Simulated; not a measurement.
MoS2: element substitutions

Start from MoS$_{2}$ in the 3R-MoS2 type structure (space group R3m, No. 160; a = 3.175 Å, c = 18.586 Å (hexagonal axes); layered, stacked along the Cartesian z axis).

Each row replaces one element on all its sites; cell and atoms are relaxed.

Calculations: r2SCAN+rVV10 (plane waves to 500 eV, PAW, spin-orbit coupling left out), earlier PAW set.

| change | lattice parameter a | c/a ratio |
|---|---|---|
| base | 3.175 Å | 5.853 |
| S → W | (withheld) | (withheld) |
| Mo → Ag | 3.520 Å | (withheld) |
| S → Pd | 2.780 Å | (withheld) |

Question: Complete the table.

Answer: 
- S → W, lattice parameter a: 2.946 Å
- S → W, c/a ratio: 6.522
- Mo → Ag, c/a ratio: 4.266
- S → Pd, c/a ratio: 7.215

No phonon test of stability was made. As relaxed here, MoW2, AgS2 and MoPd2 are hypothetical phases, not in the database extracts checked. All final runs are without spin polarisation. An odd electron count without spin: AgS2. All three changed shape markedly on relaxing. MoW2 and MoPd2 left the parent's layered structure for dense metallic packings, with twelve near neighbours around Mo instead of six; AgS2 may have left the parent's structure type too.

The program is a code for electronic structure.
